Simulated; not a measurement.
**AlFe, element substitutions**

Consider AlFe in the CsCl type structure (space group Pm-3m, No. 221; a = 2.8747 Å; ferromagnetic).

Each row replaces one element on all its sites; cell and atoms are relaxed.

Level of theory: PBE, no SOC.

For the base:

| Property | Value |
|---|---|
| Lattice parameter a | 2.875 Å |

Problem. The aim is a lattice parameter a between 2.373 Å and 2.570 Å. Which of these changes reaches it?
A. Al → B
B. Fe → Ni
C. Al → P

Solution. A, Al → B. It gives 2.485 Å; Fe → Ni gives 2.893 Å; Al → P gives 2.782 Å. Changes not listed may reach it too

The magnetic state is the one reached from the starting moments; the real material's order can differ, and small cells can't hold many antiferromagnetic ones. Stability against distortions was not tested. As relaxed here, FeB and FeP are hypothetical phases, not in the database extracts checked. Starting moments died away, wholly or in part, for Fe → Ni and Al → B; another magnetic solution may exist. Spin-polarised in the final run: base and FeP; the other runs are not. An odd electron count without spin: AlNi and FeB.
